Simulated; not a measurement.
Worked example: self-consistent single point of Ge3N4 (P6_3/m, 14 atoms in the cell) in the unnamed code.

Method of the run: PBE (plane waves, PAW; the unnamed code).

```
CELL_PARAMETERS angstrom
      7.89020     0.00000     0.00000
     -3.94510     6.83311     0.00000
      0.00000     0.00000     3.01479
ATOMIC_POSITIONS crystal
  Ge 0.17520 0.76860 0.25000
  Ge 0.23140 0.40660 0.25000
  Ge 0.59340 0.82480 0.25000
  Ge 0.82480 0.23140 0.75000
  Ge 0.76860 0.59340 0.75000
  Ge 0.40660 0.17520 0.75000
  N  0.32980 0.03100 0.25000
  N  0.96900 0.29880 0.25000
  N  0.70120 0.67020 0.25000
  N  0.67020 0.96900 0.75000
  N  0.03100 0.70120 0.75000
  N  0.29880 0.32980 0.75000
  N  0.33333 0.66667 0.25000
  N  0.66667 0.33333 0.75000
```

Reference input (self-consistent single point, DFT, PBE, plane waves, default PAW files): basis.ecutwfc = 420 eV; kpoints.mp_grid.grid = 4 4 7; hamiltonian.xc = pbe; hamiltonian.pseudopotentials = {kind: paw} (the program's default PAW files); scf.occupations.method = fermi_dirac; scf.occupations.width = 0.05 eV. This run's input differs from it in these lines:

Unnamed-code input:
```diff
@@ -22,3 +22,3 @@
 basis:
-  ecutwfc: 420.0 eV
+  ecutwfc: 485.0 eV
 kpoints:
```

Output, abridged:

```
SCF iter   1: F=—  HF=-28841.040600 eV  |F-HF|=—  |Δ(HF+E_count)|=         —  Δρ=2.37e-3  dr2=1.75e-2  ethr=1.77e-3  ⟨swp⟩=5.6  Hψ=4625  notcnv=0  defer=24
all-band conjugate gradients solve this SCF's bands
preconditioner: auto → Resta (q_TF=auto, 2.608 Å⁻¹)
SCF iter   2: F=—  HF=-28841.038061 eV  |F-HF|=—  |Δ(HF+E_count)|=   2.54e-3  Δρ=1.12e-3  dr2=3.01e-3  ethr=1.42e-5  ⟨swp⟩=2.0  Hψ=1922  notcnv=0  defer=59
   [... lines left out ...]
SCF iter   5: F=—  HF=-28841.037974 eV  |F-HF|=—  |Δ(HF+E_count)|=   1.58e-4  Δρ=9.47e-5  dr2=1.61e-5  ethr=5.38e-8  ⟨swp⟩=2.0  Hψ=1597  notcnv=0  defer=59
SCF iter   6: F=—  HF=-28841.037978 eV  |F-HF|=—  |Δ(HF+E_count)|=   3.91e-6  Δρ=2.51e-5  dr2=1.16e-6  ethr=1.30e-8  ⟨swp⟩=2.4  Hψ=1854  notcnv=0  defer=59
SCF iter   7: F=—  HF=-28841.037981 eV  |F-HF|=—  |Δ(HF+E_count)|=   2.61e-6  Δρ=8.83e-6  dr2=1.36e-7  ethr=9.34e-10  ⟨swp⟩=2.1  Hψ=2080  notcnv=0  defer=59
SCF iter   8: F=-28841.037981 eV  HF=-28841.037981 eV  |F-HF|=5.21e-8  |Δ(HF+E_count)|=   4.94e-7  Δρ=2.62e-6  dr2=1.19e-8  ethr=8.06e-11  ⟨swp⟩=11.1  Hψ=5189  notcnv=0
SCF 1 converged in 8 iterations: F = -28841.037981 eV  dr2 = 1.19e-8
Free energy (F): -28841.037981 eV
Internal energy: -28841.037981 eV  (E = F + TS)
E sigma→0 (E₀):  -28841.037981 eV
Fermi energy:    11.224677 eV
--- Forces (eV/Å), atoms counted from 1 ---
  atom   1  Ge    -0.39429904    -0.08279396    -0.00000000
  atom   2  Ge     0.26885119    -0.30007601    -0.00000000
  atom   3  Ge     0.12544785     0.38286997     0.00000000
  atom   4  Ge     0.39429904     0.08279396     0.00000000
  atom   5  Ge    -0.26885119     0.30007601     0.00000000
  atom   6  Ge    -0.12544785    -0.38286997    -0.00000000
  atom   7  N      0.18131900    -0.08330136     0.00000000
  atom   8  N     -0.01851841     0.19867754    -0.00000000
  atom   9  N     -0.16280059    -0.11537618     0.00000000
   [... lines left out ...]
  atom  14  N      0.00000000     0.00000000     0.00000000
--- Stress (GPa, compression-positive) ---
       20.869299       0.000001       0.000000
       -0.000001      20.869299       0.000000
        0.000000       0.000000      22.515670
  P = ⅓ Tr σ = 21.4181 GPa (214.181 kbar)
  The stress holds the Pulay correction. Without it, at fixed plane waves, as pw.x and ABINIT print it: P = 21.3666 GPa
```

The run converged in 8 iterations. Against the reference run the free energy drops by 3.1 meV/atom, the pressure hardly changes (21.41 to 21.42 GPa), the largest force stays at 0.403 eV/Å and the gap on the mesh hardly changes (2.947 to 2.950 eV).

The starting cell was generated: these elements placed on a structure prototype, without a prior relaxation; it need not be a known phase or ordering of this composition. Its lattice was rescaled by a random factor within 2.5 % of one. The unnamed code's pressure includes its estimate of the finite-basis (Pulay) stress.
